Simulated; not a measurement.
## BAs: response to strain

The parent structure is BAs in the zinc blende structure (space group F-43m, No. 216).

```
BAs
1.0
    0.00000     2.39193     2.39193
    2.39193     0.00000     2.39193
    2.39193     2.39193     0.00000
B As
1 1
Direct
  0.00000   0.00000   0.00000
  0.25000   0.25000   0.25000
```

Cartesian axes are those of the cell as printed.

Strains are applied to the cell and any free atomic positions relax.

The values are results of r2SCAN, PAW, 500 eV (without spin-orbit coupling), not measurements.

Notes on the quantities. energy relative to the base: free energy F; pressure: mean of the normal stresses, compression positive.

```csv
case,volume per atom,gap character,energy relative to the base,pressure,smallest direct gap
base,13.69 Å³,–,0 meV/atom,0.00 GPa,3.44 eV
uniaxial strain ε_zz = −3.00 %,13.27 Å³,"indirect, Γ → Γ–M (78 % along)",+11 meV/atom,4.56 GPa,3.13 eV
uniaxial strain ε_zz = −2.50 %,13.34 Å³,"indirect, Γ → Γ–M (78 % along)",+7.9 meV/atom,3.75 GPa,3.18 eV
uniaxial strain ε_zz = −2.00 %,13.41 Å³,"indirect, Γ → Γ–M (78 % along)",+5.0 meV/atom,2.96 GPa,3.23 eV
uniaxial strain ε_zz = −1.50 %,13.48 Å³,"indirect, Γ → Γ–M (78 % along)",+2.8 meV/atom,2.20 GPa,3.28 eV
uniaxial strain ε_zz = −1.00 %,13.55 Å³,"indirect, Γ → Γ–M (82 % along)",+1.2 meV/atom,1.45 GPa,3.33 eV
uniaxial strain ε_zz = −0.50 %,13.62 Å³,"indirect, Γ → Γ–M (82 % along)",+0.3 meV/atom,0.71 GPa,3.38 eV
```

Whether these cells are dynamically stable was not tested. Labels are those of the standard path for the cell's own space group. Positions along Γ–M are those of the nearest sampled point of the path, so the step from 82 % to 78 % is within the point spacing and doesn't show a real shift of the band edge.
